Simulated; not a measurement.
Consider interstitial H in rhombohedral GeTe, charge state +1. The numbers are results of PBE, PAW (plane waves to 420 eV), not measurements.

Cell of 54 host sites held at the relaxed PBE lattice; one k-point at (0.125, 0.250, 0.250); Fermi-Dirac width 0.01 eV, spin-restricted; finite-size errors left in. Energies are static. Spin-orbit coupling is left out. The charge state is imposed; whether it is stable for some Fermi level was not computed. Sites that were not tried may lie lower.

Barriers: single points on a 2×2×2 k-point mesh shifted by half a step along c at the bands' geometries (they differ from the bands' own by up to 0.06 eV, and are uncertain by about as much).

Relaxed starting cell (atoms counted from 1):

```
CELL_PARAMETERS angstrom
     12.67939     0.00000     0.00000
     -6.33969    10.98067     0.00000
      0.00000     0.00000    10.92279
ATOMIC_POSITIONS crystal
  Ge 0.22357 0.11174 0.09441
  Ge 0.22343 0.44422 0.09788
  Ge 0.22431 0.77881 0.09600
  Ge 0.55795 0.11179 0.09389
  Ge 0.55844 0.44703 0.09513
  Ge 0.55613 0.77815 0.09333
  Ge 0.89146 0.11078 0.09553
  Ge 0.89143 0.44443 0.09790
  Ge 0.89174 0.77740 0.09293
  Te 0.00340 0.00074 0.22698
  Te 0.99857 0.33191 0.23310
  Te 0.99896 0.66623 0.23151
  Te 0.33242 0.99987 0.23161
  Te 0.33281 0.33388 0.23303
  Te 0.33170 0.66629 0.23149
  Te 0.66265 0.00070 0.22707
  Te 0.66597 0.33321 0.23287
  Te 0.66527 0.66437 0.22742
  Ge 0.11735 0.22220 0.42456
  Ge 0.11329 0.55504 0.42529
  Ge 0.11869 0.89138 0.42621
  Ge 0.44694 0.22259 0.42910
  Ge 0.44545 0.55035 0.42227
  Ge 0.44445 0.89154 0.42535
  Ge 0.77556 0.22354 0.42512
  Ge 0.77610 0.55209 0.42354
  Ge 0.77736 0.88738 0.48957
  Te 0.22159 0.10988 0.56527
  Te 0.22235 0.44342 0.56000
  Te 0.22185 0.77632 0.56347
  Te 0.55403 0.11057 0.56504
  Te 0.55388 0.44335 0.56308
  Te 0.54678 0.77333 0.56940
  Te 0.89035 0.11613 0.57043
  Te 0.88642 0.44366 0.56131
  Te 0.89242 0.77406 0.57111
  Ge 0.00280 0.00210 0.76405
  Ge 0.00220 0.33593 0.76601
  Ge 0.00179 0.66708 0.76633
  Ge 0.33520 0.00061 0.75997
  Ge 0.33482 0.33337 0.75993
  Ge 0.33299 0.66707 0.76807
  Ge 0.66773 0.00051 0.76458
  Ge 0.66864 0.33268 0.75981
  Ge 0.66788 0.66538 0.76567
  Te 0.11021 0.22348 0.89843
  Te 0.10912 0.55529 0.90108
  Te 0.11057 0.88840 0.89817
  Te 0.44304 0.22164 0.89303
  Te 0.44236 0.55411 0.89916
  Te 0.44256 0.88842 0.90036
  Te 0.77709 0.22252 0.89808
  Te 0.77689 0.55434 0.89924
  Te 0.77606 0.88787 0.89956
  H  0.78334 0.89721 0.34674
```
Cell charge +1.

End state 1 differs by these moves (Å; atoms that move under 0.08 Å are left out):

```csv
atom,element,Δx,Δy,Δz
1,Ge,0.19,0.09,-0.05
7,Ge,-0.12,0.03,-0.02
8,Ge,0.03,0.04,-0.07
9,Ge,-0.06,-0.05,0.02
10,Te,-0.08,0.01,0.03
19,Ge,0.03,0.11,0.02
23,Ge,-0.05,0.11,0.12
24,Ge,0.04,-0.04,0.07
27,Ge,0.70,0.41,-0.63
29,Te,-0.07,0.01,0.07
42,Ge,0.17,0.06,-0.13
55,H,-0.57,-0.51,0.48
```

**Question.** Give the forward and backward barriers to end state 1 at the level PBE, PAW.

**Answer.** forward 0.39 eV, backward 0.062 eV; at the saddle point atom 27 has neighbours H at 1.57 Å. The saddle point's order was not checked, and it lies on a symmetry element of the cell, where a band can be held.
